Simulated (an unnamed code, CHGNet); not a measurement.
# MgCl2 (R-3m, No. 166): equilibrium volume per atom by level of theory

No measured value is used here.

```tsv
level (code)	value (Å³/atom)
CHGNet 0.3.0 (CHGNet)	25.23
LDA (unnamed code)	20.94
PBE (unnamed code)	(withheld)
PBEsol (unnamed code)	23.94
PBE-D3(BJ) (unnamed code)	22.26
PBE-D4 (unnamed code)	22.58
r²SCAN-D4 (unnamed code)	(withheld)
r²SCAN+rVV10 (unnamed code)	(withheld)
HSE06 (unnamed code)	25.74
```

Problem. Some entries are withheld; supply them.

Solution. 
- PBE (unnamed code), value (Å³/atom): 26.42
- r²SCAN-D4 (unnamed code), value (Å³/atom): 22.43
- r²SCAN+rVV10 (unnamed code), value (Å³/atom): 22.14

CHGNet 0.3.0, LDA, PBE, PBEsol, PBE-D3(BJ), PBE-D4, r²SCAN-D4, r²SCAN+rVV10, HSE06: the relaxation could not lower the start's symmetry, so the cell can be a saddle point above a distorted one. K meshes differ between the levels. The unnamed code's density-functional and Hartree–Fock values are scalar-relativistic unless marked +SOC, with PAW data made under PBE.

Machine-learned potentials (CHGNet 0.3.0) are trained on DFT data, which may include these solids.
